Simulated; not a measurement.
## Ta3Si (model structure, started from the D03 type, Fm-3m, No. 225, 4 atoms in the cell): properties by level of theory

```csv
level (code),lattice parameter a (Å),enthalpy of formation (eV/atom)
PBE,6.462,-0.001
PBEsol,6.396,-0.046
PBE-D3(BJ),6.395,-0.050
```

The program's density-functional and Hartree–Fock values are scalar-relativistic unless marked +SOC, with PAW data made under PBE.

Computed values are for the static lattice.

A model structure was made by putting elements into a prototype or built by hand; it is no filed structure, need not be a known phase, and can be a saddle point held by its symmetry.

The program is a quantum-chemistry and plane-wave code.
